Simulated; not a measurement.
# Mg3Sb2, pressure series

The reference is Mg$_{3}$Sb$_{2}$ (space group P-3m1, No. 164; a = 4.5669 Å, c = 7.2470 Å).

Cell and atoms are relaxed at each pressure.

Level of theory: r2SCAN, spin-orbit coupling left out.

```tsv
P (GPa)	V (Å³/atom)
-2.00	27.480
-1.00	26.792
1.80	25.248
4.20	24.224
9.00	22.646
18.00	20.611
```

A third-order Birch–Murnaghan fit to these points gives V₀ = 26.19 Å³/atom, B₀ = 46 GPa and B₀′ = 4.1. At pressure 18 GPa the volume is 78.7 % of V₀.

Between the base and pressure 4.2 GPa the gap moves from 0.61 eV to 0.48 eV, a mean slope of -30 meV/GPa.

With Sb present, leaving out spin-orbit coupling can change the band edges. Load acts through the strain it causes; cell and atoms are relaxed under it. No phonon test of stability was made. No other phases were tried under pressure.
